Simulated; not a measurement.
Point defect Hf on the Al site (Hf_Al) in fcc Al

Method: PBE, PAW (plane waves to 420 eV). Cell and caveats: 108-site cell; 4×4×4 shifted k-points; start: the Al site; no spin–orbit coupling; finite-size errors of tenths of an eV; the relaxation kept the symmetry of the starting site.

Neighbours after relaxation, in Å: of the Hf atom: Al 2.88, Al 2.88, Al 2.88, Al 2.88, Al 2.88, Al 2.88, Al 2.88, Al 2.88 (the shell may go on).

Formation energies E_f are those of the neutral cell. Chemical conditions: host crystal and elements as references (Δμ(Al) = 0.00 eV, Δμ(Hf) = 0.00 eV; Hf taken from its element, since no compound that bounds it was computed at this level; only phases computed here count, gases as isolated molecules at 0 K). Reference phases: Al: fcc Al, Hf: hcp Hf.

```json
[
 {"charge": "0", "moment (μB)": "not spin-polarised", "point group": "Oh", "largest move off a lattice site (Å)": "0.02", "E_f, host crystal and elements as references (eV)": "-0.92"}
]
```

Point groups are those of the whole cell at tolerances of 0.03 and 0.1 Å ("near" where only the looser one holds); none is given for unsettled states.

All states together cost about 10 core-minutes (a rough figure).
